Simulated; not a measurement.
## A computed series for LiH: response to strain

Consider LiH in the rock salt structure (space group Fm-3m, No. 225; a = 4.007 Å). Axes: x, y, z lie along the cube axes.

Strains are applied to the cell and any free atomic positions relax; under biaxial strain the out-of-plane vector relaxes too; under stress the whole cell relaxes.

Method: PBE/PAW, no spin-orbit coupling.

Notes on the quantities. pressure: mean of the normal stresses, compression positive.

```json
[
 {"case": "base", "volume per atom": "8.04 Å³", "pressure": "0.00 GPa"},
 {"case": "biaxial strain +1.80 %, plane normal [001], relaxed out of plane", "volume per atom": "8.29 Å³", "pressure": "-1.00 GPa"},
 {"case": "biaxial strain +1.90 %, plane normal [001], relaxed out of plane", "volume per atom": "…", "pressure": "…"},
 {"case": "isotropic strain +1.76 %", "volume per atom": "8.47 Å³", "pressure": "-1.75 GPa"},
 {"case": "isotropic strain +3.85 %", "volume per atom": "9.01 Å³", "pressure": "-3.41 GPa"},
 {"case": "uniaxial strain ε_yy = −2.18 %", "volume per atom": "7.87 Å³", "pressure": "0.86 GPa"},
 {"case": "uniaxial strain ε_yy = −0.84 %", "volume per atom": "7.98 Å³", "pressure": "0.31 GPa"},
 {"case": "uniaxial stress, 5 GPa compression along x", "volume per atom": "7.75 Å³", "pressure": "–"}
]
```

Task: What belongs in the blanks?

Result: 
- biaxial strain +1.90 %, plane normal [001], relaxed out of plane, volume per atom: 8.30 Å³
- biaxial strain +1.90 %, plane normal [001], relaxed out of plane, pressure: -1.05 GPa

Beyond what the load breaks, stability against distortions was not tested.
